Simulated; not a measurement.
The reference is K₂S in the anti-fluorite structure (space group Fm-3m, No. 225; a = 7.3361 Å).

Structures relaxed with PBEsol, no spin-orbit coupling.

Base:

Simulated powder pattern, Cu Kα1, λ = 1.54056 Å (kinematic, ideal powder, no thermal factors, no anomalous dispersion; the 10 strongest lines at most, above 2 %, up to 2θ = 90°):

```tsv
2θ (°)	I/Imax (%)	hkl
20.96	23	(111)
24.24	23	(200)
34.55	100	(220)
40.76	9.9	(311)
42.66	6.2	(222)
49.67	16	(400)
56.01	7.2	(420)
61.91	30	(422)
72.88	8.8	(440)
83.22	12	(620)
```

The change: full substitution S → Pd, then cell and atoms are relaxed.

Predict the new powder pattern.


Simulated powder pattern, Cu Kα1, λ = 1.54056 Å (kinematic, ideal powder, no thermal factors, no anomalous dispersion; the 10 strongest lines at most, above 2 %, up to 2θ = 90°):

| 2θ (°) | d (Å) | I/Imax (%) | hkl |
|---|---|---|---|
| 20.04 | 4.426 | 78 | (111) |
| 33.02 | 2.711 | 100 | (220) |
| 38.93 | 2.312 | 41 | (311) |
| 47.39 | 1.917 | 17 | (400) |
| 51.95 | 1.759 | 17 | (331) |
| 58.97 | 1.565 | 33 | (422) |
| 62.94 | 1.475 | 12 | (333) |
| 69.27 | 1.355 | 9.7 | (440) |
| 72.94 | 1.296 | 12 | (531) |
| 78.90 | 1.212 | 13 | (620) |

The indices refer to each structure's own conventional cell; one index is shown for lines that coincide.

Stability against distortions was not tested. As relaxed here, K2Pd is a hypothetical phase, not in the database extracts checked.
